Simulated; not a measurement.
The reference is PbO (space group P4/nmm, No. 129; a = 3.9696 Å, c = 4.7054 Å). Axes: x, y, z lie along a, b, c of the conventional cell.

Method: PBEsol-D3(BJ) (plane waves to 420 eV, PAW, no spin-orbit coupling).

It is then changed as follows: the cell is scaled by 1.0180 in all directions; the atoms relax in the strained cell.

**Question.** Predict the stress tensor and what it implies for the stiffness.

**Answer.** Stress of the strained cell less that of the base (GPa, compression positive):
```
  -2.90    0.00    0.00
   0.00   -2.90    0.00
   0.00    0.00   -1.19
```

Then B = −ΔP/(ΔV/V₀) with ΔV/V₀ = 0.0550 gives secant stiffness values (nonlinear terms included at this strain): B (at held cell shape, above the free-shape value) ≈ 42 GPa.

As a check, the harmonic strain energy −½ V₀ Δσ:ε is 7.3 meV/atom; the computed energy rise is 7.9 meV/atom.

No phonon test of stability was made.

The program is a code for electronic structure.
